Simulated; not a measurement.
Amorphous silicon nitride (Si$_{30}$N$_{40}$)

The cell was made by melting and quenching with the CHGNet potential and then relaxed with DFT. N atoms were pushed apart under 1.9 Å during the dynamics, to hinder bonds among them. The hot cell started wider than the set density and was brought back towards it in steps. It is the lowest in DFT energy of 2 quenches. It is a model cell: composition and starting density were chosen by hand, and all elements were melted together. No dispersion term was used. It was annealed in between by ab initio MD, 161 steps of 2.0 fs from 1815 K.

Methods: PBE, scalar-relativistic without spin-orbit coupling; r2SCAN, scalar-relativistic without spin-orbit coupling; HSE06, scalar-relativistic without spin-orbit coupling. Geometry, pressure, stress and energy are those of the PBE run. Its sampling: a 2×2×2 Γ-centred mesh; Fermi-Dirac width 0.02 eV; no spin polarisation. Other functionals are single points at the zone centre (r2SCAN at 500 eV; exact exchange cut at the cell's faces), free to take moments where seeds were set. At PBE the levels at both edges of the gap are localised (band-tail or defect states), and the nearest spread-out levels lie 3.1 eV apart at the zone centre.

Number of atoms in the cell: 70
Density (held, not predicted): 2.74 g/cm^3
Volume per atom: 12.16 Å^3
Pressure on a 2×2×2 Γ-centred mesh: -5.64 GPa
Largest force and stress component on that mesh (the relaxation ran on the zone centre alone): 0.07 eV/Å and 5.7 GPa
Energy relative to beta Si3N4 (lowest mix at this level among the phases computed, not always the ambient ones): 0.349 eV/atom
Gap between localised states on a 2×2×2 Γ-centred mesh (PBE): 0.71 eV
Gap between localised states at the zone centre (PBE): 0.71 eV
Gap between localised states at the zone centre (r2SCAN): 0.92 eV
Gap between localised states at the zone centre (HSE06): 1.75 eV

Neighbours within Si-Si 2.60 Å, Si-N 2.16 Å, N-N 1.70 Å count as bonded. Two cations that share two anions don't count as bonded, nor two that share one unless they lie closer than Si-Si 2.38 Å.

The mean coordination of Si by anions comes out as 4.07 (1 with 3, 26 with 4, 3 with 5), the mean coordination of N is 3.05 (38 with 3, 2 with 4) and the mean Si-N bond is 1.789 Å (spread 0.069 Å, 122 counted). The bond angle at Si is mean 108.8°, spread 15.1°.

Its density started from a set value of 2.74 g/cm³. Cooling (nominally 150 K/ps over its main leg) ran many orders faster than in experiment, which tends to leave more defects and strain. One small periodic cell is one sample of the glass; other quenches scatter about these values. The volume was held where the preparation left it and the shape relaxed, at a PBE pressure of -5.6 GPa (tension). Stress components on the final sampling reach 5.7 GPa.
